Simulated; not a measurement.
Spinel CdAl₂O₄ was calculated with rVV10 (plane waves, PAW).

Run with plane-wave cutoff 520 eV, 8×8×8 k mesh, Fermi–Dirac smearing 0.01 eV, scalar-relativistic PAW data made under PBE.

Results at a series of volumes:

```json
[
 {"V (Å³/atom)": "10.460", "E − E_lowest (meV/atom)": "10.16", "P (GPa)": "7.75"},
 {"V (Å³/atom)": "10.678", "E − E_lowest (meV/atom)": "2.45", "P (GPa)": "3.67"},
 {"V (Å³/atom)": "10.896", "E − E_lowest (meV/atom)": "0.00", "P (GPa)": "-0.01"},
 {"V (Å³/atom)": "11.114", "E − E_lowest (meV/atom)": "2.30", "P (GPa)": "-3.31"},
 {"V (Å³/atom)": "11.332", "E − E_lowest (meV/atom)": "8.86", "P (GPa)": "-6.29"}
]
```

Question: Fit the third-order Birch–Murnaghan equation and give B0 and B′.

Answer: V0 = 10.896 Å³/atom, B0 = 174 GPa, B′ = 4.3 (fit to the energies at full precision).

Computed values are for the static lattice.
